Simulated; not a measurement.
MoPt2 (Immm, No. 71) was calculated with r²SCAN (PAW).

Run with plane-wave cutoff 560 eV, 24×24×24 k mesh, Fermi–Dirac smearing 0.05 eV, no spin polarisation, scalar-relativistic PAW data made under PBE.

The volume scan:

```tsv
V (Å³/atom)	E − E_lowest (meV/atom)	P (GPa)
14.505	24.06	13.29
14.807	5.77	6.25
15.109	0.00	0.00
15.411	5.32	-5.54
15.713	20.48	-10.44
```

Task: Fit the third-order Birch–Murnaghan equation and give B0 and B′.

Result: V0 = 15.109 Å³/atom, B0 = 294 GPa, B′ = 5.0 (fit to the energies at full precision).

Shape and atoms are relaxed at each volume.

Note: the relaxation could not lower the start's symmetry, so the cell can be a saddle point above a distorted one.

Spin–orbit coupling is not included.

Cost on a shared machine: roughly 2.7 core-hours.
